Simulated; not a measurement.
## One system, several functionals: CsCl (B2 (CsCl type)), {100} plane, cut in the gap of 2.10 Å between Cl and Cs layers, slip along <100>

Plane waves (420 eV; r2SCAN 500 eV), PAW. Every level runs on PBE's geometry and lattice, references too; where a level's own lattice differs, its energies carry a bias. One fault in a tilted cell, atoms relaxed along the normal alone, height held. The relaxation kept the symmetry of its start, so a lower minimum of less symmetry isn't excluded. Γ-centred 6×6×2 mesh, Fermi-Dirac smearing of 0.05 eV. Scalar-relativistic, no spin-orbit coupling.

| level | highest fault energy of the shifts 1/6, 1/3, 1/2 and 2/3 (J/m²) | pressure of the bulk reference at PBE's lattice (GPa) | cost of a single point against PBEsol's (rough) |
|---|---|---|---|
| LDA | [?] | -2.7 | 1 |
| PBEsol | 0.06 | [?] | 1 |
| PBE | 0.11 | 0.0 | like PBEsol |
| r2SCAN | [?] | -0.8 | 2 |

Problem. Fill in the missing entries.

Solution. 
- LDA, highest fault energy of the shifts 1/6, 1/3, 1/2 and 2/3 (J/m²): 0.02
- PBEsol, pressure of the bulk reference at PBE's lattice (GPa): -1.4
- r2SCAN, highest fault energy of the shifts 1/6, 1/3, 1/2 and 2/3 (J/m²): 0.14
